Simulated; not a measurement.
The starting structures come from a database of crystals and need not be the phases stable at ambient conditions.

By PBEsol, the system below comes out a metal.

Number of open channels a spin (the run has no spin polarisation) at the Fermi level over the two-dimensional zone of ScIr (Pm-3m, CsCl type, 2 atoms a cell, 16.7 Å³ an atom, -5 GPa at this level), current along the normal of (111), in fractions of the in-plane reciprocal vectors; no spin-orbit coupling.

These are PBEsol (plane waves, PAW) values and carry that method's errors.

```
|555950000595559900000099|
|955595000595559900000009|
|595555000055559500000000|
|059555500055559500000000|
|005555500005555500000000|
|000055550005555000000000|
|000000555005550000000000|
|000000055555550000000000|
|555000005555550000055599|
|999550005595955000559999|
|555555555559955555555555|
|555555555599999555555555|
|555555555555995555555555|
|999995500055959550005599|
|599555000005555550000055|
|000000000005555555000000|
|000000000005550055500000|
|000000000055550005555000|
|000000000555550000555550|
|000000000595555000555595|
|500000000595555000055559|
|990000000995559500059555|
|599000000995559500005955|
|559500000595559500000595|
```
Scale: ten equal steps from 0 (start of '0') to 2 (end of '9'), in the order '0123456789'; x runs from -0.500 to 0.458, y from -0.500 (bottom) to 0.458 (top).

### Question
The cell's area is 17.94 Å². Estimate the mean number of channels and the conductance per area of one spin.

### Answer
Mean 0.66 channels, 45 % of the zone closed; G/A = 3.874 × 10⁻⁵ S × 0.66 / 17.94 Å² = 0.14 × 10¹⁵ S/m².
